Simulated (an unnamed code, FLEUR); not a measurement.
An unnamed-code input for a self-consistent single point of RbBr (Fm-3m, 2 atoms in the cell) (DFT, PBE, plane waves, PAW files):

Unnamed-code input:
```yaml
# RbBr
crystal:
  lattice:
    - [0.000000, 3.383444, 3.383444]
    - [3.383444, 0.000000, 3.383444]
    - [3.383444, 3.383444, 0.000000]
  atoms:
    - { symbol: Rb, position: [0.000000, 0.000000, 0.000000] }
    - { symbol: Br, position: [0.500000, 0.500000, 0.500000] }
basis:
  ecutwfc: 30.9 Ry
kpoints:
  mp_grid: { grid: [7, 7, 7] }
hamiltonian:
  xc: pbe
  pseudopotentials: { paw: { folder: ./paw }, kind: paw }
scf:
  occupations: { method: fixed }
output:
  forces: true
  eigenvalues: true
  stress: true
```

**Question.** Write the same calculation as an input for FLEUR.

**Answer.** This is the input that was run; spellings and numerical settings could be chosen otherwise.

Input of the input generator:

```
scf RbBr
&input film=f /
0.0000000000 3.3834440000 3.3834440000
3.3834440000 0.0000000000 3.3834440000
3.3834440000 3.3834440000 0.0000000000
1.8897261246
1.0 1.0 1.0

2
37 0.0000000000 0.0000000000 0.0000000000
35 0.5000000000 0.5000000000 0.5000000000

&comp jspins=1 /
&kpt div1=7 div2=7 div3=7 /
&end /
```

```xml
<?xml version="1.0" encoding="UTF-8" standalone="no"?>
<fleurInput fleurInputVersion="0.39">
   <comment>
      scf RbBr                                                                                            
   </comment>
   <calculationSetup>
      <cutoffs Kmax="4.5" Gmax="22.5" GmaxXC="22.5" numbands="0"/>
      <scfLoop itmax="60" minDistance="0.00001" maxIterBroyd="15" imix="Anderson" alpha="0.05" precondParam="0.0" spinf="2.0"/>
      <coreElectrons ctail="T" frcor="F" kcrel="0" coretail_lmax="0"/>
      <xcFunctional name="pbe" relativisticCorrections="F"/>
      <magnetism jspins="1"/>
      <soc l_soc="F" theta="0.0" phi="0.0" spav="F"/>
      <expertModes spex="0" secvar="F"/>
      <geometryOptimization l_f="T" forcealpha="1.0" forcemix="BFGS" epsdisp="0.00001" epsforce="0.00001"/>
      <ldaU l_linMix="F" mixParam="0.05" spinf="1.0"/>
   </calculationSetup>
   <cell>
      <bzIntegration valenceElectrons="26.0" mode="hist" fermiSmearingEnergy="0.0001">
         <kPointListSelection listName="default-1"/>
         <!-- k-points included here -->
         <xi:include xmlns:xi="http://www.w3.org/2001/XInclude" href="kpts.xml"> </xi:include>
      </bzIntegration>
      <!-- symmetry operations included here -->
      <xi:include xmlns:xi="http://www.w3.org/2001/XInclude" href="sym.xml"> </xi:include>
      <bulkLattice scale="1.0">
         <bravaisMatrix>
            <row-1>    0.0000000000000000     6.3937825179211218     6.3937825179211218</row-1>
            <row-2>    6.3937825179211218     0.0000000000000000     6.3937825179211218</row-2>
            <row-3>    6.3937825179211218     6.3937825179211218     0.0000000000000000</row-3>
         </bravaisMatrix>
      </bulkLattice>
   </cell>
   <atomSpecies>
      <species name="Rubidium (Rb)" element="Rb" atomicNumber="37">
         <mtSphere radius="2.66" gridPoints="879" logIncrement="0.014"/>
         <atomicCutoffs lmax="10" lnonsphr="8"/>
         <electronConfig flipSpins="F">
            <coreConfig>(1s1/2) (2s1/2) (2p1/2) (2p3/2) (3s1/2) (3p1/2) (3p3/2) (3d3/2) (3d5/2)</coreConfig>
            <valenceConfig>(4s1/2) (4p1/2) (4p3/2) (5s1/2)</valenceConfig>
            <stateOccupation state="(5s1/2)" spinUp="0.5" spinDown="0.5"/>
         </electronConfig>
         <energyParameters s="5" p="4" d="4" f="4"/>
         <lo type="SCLO" l="0" n="4" eDeriv="0"/>
         <lo type="HELO" l="1" n="5" eDeriv="0"/>
         <lo type="HELO" l="1" n="5" eDeriv="1"/>
         <lo type="SCLO" l="2" n="4" eDeriv="2"/>
         <lo type="SCLO" l="3" n="4" eDeriv="2"/>
      </species>
      <species name="Bromine (Br)" element="Br" atomicNumber="35">
         <mtSphere radius="2.66" gridPoints="879" logIncrement="0.014"/>
         <atomicCutoffs lmax="10" lnonsphr="8"/>
         <electronConfig flipSpins="F">
            <coreConfig>(1s1/2) (2s1/2) (2p1/2) (2p3/2) (3s1/2) (3p1/2) (3p3/2)</coreConfig>
            <valenceConfig>(3d3/2) (3d5/2) (4s1/2) (4p1/2) (4p3/2)</valenceConfig>
            <stateOccupation state="(4p1/2)" spinUp="0.8333333333333" spinDown="0.8333333333333"/>
            <stateOccupation state="(4p3/2)" spinUp="1.6666666666667" spinDown="1.6666666666667"/>
         </electronConfig>
         <energyParameters s="4" p="4" d="4" f="4"/>
         <lo type="SCLO" l="2" n="3" eDeriv="0"/>
         <lo type="SCLO" l="2" n="3" eDeriv="1"/>
         <lo type="SCLO" l="0" n="4" eDeriv="2"/>
         <lo type="SCLO" l="1" n="4" eDeriv="2"/>
         <lo type="SCLO" l="3" n="4" eDeriv="2"/>
      </species>
   </atomSpecies>
   <atomGroups>
      <atomGroup species="Rubidium (Rb)">
         <relPos label="                   1">.0000000000 .0000000000 .0000000000</relPos>
         <force calculate="T" relaxXYZ="TTT"/>
      </atomGroup>
      <atomGroup species="Bromine (Br)">
         <relPos label="                   2">1.000/2.000 1.000/2.000 1.000/2.000</relPos>
         <force calculate="T" relaxXYZ="TTT"/>
      </atomGroup>
   </atomGroups>
   <output dos="F" band="F" slice="F">
      <checks vchk="F" cdinf="F"/>
      <bandDOS minEnergy="-.5*Htr" maxEnergy="0.5*Htr" sigma="0.015" storeEVData="T"/>
      <vacuumDOS vacdos="F" integ="F" star="F" nstars="0" locx1="0.0" locy1="0.0" locx2="0.0" locy2="0.0" nstm="0" tworkf="0.0"/>
      <unfoldingBand unfoldBand="F" supercellX="1" supercellY="1" supercellZ="1"/>
      <plotting iplot="0" polar="F">
         <plot TwoD="T" vec1="  1.0  0.0  0.0" vec2="  0.0  1.0  0.0" vec3="  0.0  0.0  1.0" zero="  0.0  0.0  0.0" file="plot"/>
      </plotting>
      <chargeDensitySlicing numkpt="0" minEigenval="0.0" maxEigenval="0.0" nnne="0" pallst="F"/>
      <specialOutput eonly="F"/>
      <magneticCircularDichroism mcd="F" energyLo="-10.0" energyUp="0.0"/>
   </output>
  <!-- We include the file relax.xml here to enable relaxations (see documentation) -->
  <xi:include xmlns:xi="http://www.w3.org/2001/XInclude" href="relax.xml"> <xi:fallback/> </xi:include>
</fleurInput>
```

Basis settings and potentials, where a program has them, do not carry over. This input uses DFT, PBE, all-electron FLAPW (FLEUR), scalar-relativistic valence. Both were run: gap on the mesh 4.465 eV in the unnamed code and 4.465 in FLEUR.

On FLEUR: the starting cell comes from a database of computed structures (which also holds hypothetical and non-ambient phases and stackings), without a prior relaxation at this level. Its lattice was rescaled by a random factor within 2.5 % of one. For this run, on top of that: lattice scaled by 0.98. Values depend on the basis (sphere radii, cutoffs, local orbitals), which need not be converged.

On the unnamed code: the starting cell comes from a database of computed structures (which also holds hypothetical and non-ambient phases and stackings), without a prior relaxation at this level. Its lattice was rescaled by a random factor within 2.5 % of one. For this run, on top of that: lattice scaled by 0.98.
